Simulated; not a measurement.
MgO under load (space group I4/mmm), the program with PBEsol, rigid bands. Condition of this run: uniaxial stress zz = -3 GPa (compression positive) (the target of the relaxation). Band gap 4.53 eV, N_c = 4.87e18 cm⁻³ and N_v = 1.46e20 cm⁻³ at 300 K, conductivity masses along x (a = (0.00, 2.10, 2.13) Å; b = (2.10, 0.00, 2.13) Å; c = (2.10, 2.10, 0.00) Å) of 0.353 mₑ (electrons) and 2.26 mₑ (holes). Take k_BT = 0.02585 eV.

Question: A film of it is 8 nm thick, with its normal along the direction named. Estimate the confinement energies in an infinite well.

Answer: ħ²π²/(2m t²) = 0.376 eV·nm²/(m/mₑ × t²) gives 16.6 meV for electrons and 2.60 meV for holes, so the gap would widen to about 4.55 eV. Finite barriers and nonparabolic bands lower this, and with several valleys or bands the heaviest mass along the normal sets the lowest level, not this average.

Question: Find the intrinsic carrier density and the intrinsic Fermi level.

Answer: n_i = √(N_c N_v) exp(−E_g/2k_BT) = 2.67e19 × exp(−87.61) = 2.4e-19 cm⁻³. The level lies (k_BT/2) ln(N_v/N_c) = 44 meV from mid-gap (positive towards the conduction band). Each 0.1 eV added to the gap lowers n_i by a factor of 6.9.

Question: What thermal injection velocity √(2k_BT/πm) limits a ballistic channel along the direction named?

Answer: 9.06e6 cm/s for electrons and 3.58e6 cm/s for holes, a ratio of √(m_h/m_e) = 2.53, for dilute carriers.

Rigid bands with the computed gap; masses take one relaxation time for all states. Spin-orbit coupling is left out.
